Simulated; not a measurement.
Start from WSi$_{2}$ (space group I4/mmm, No. 139; a = 3.2289 Å, c = 7.8697 Å; relaxed with 0.1 eV smearing). Axes: x, y, z lie along a, b, c of the conventional cell.

Method: DFT with PBE, PAW potentials and a 420 eV plane-wave cutoff, no SOC.

Perturbation: a pure shear with ε_xz = ε_zx = 0.0114; the atoms relax in the strained cell.

Task: Predict the new stress and energy relative to the base.

Result: The stress (xx, yy, zz, yz, xz, xy; compression positive) amounts to (0.1, 0.1, 0.1, 0.0, -4.5, 0.0) GPa; the energy grows by 4.4 meV/atom.

No phonon test of stability was made. All final runs are without spin polarisation.
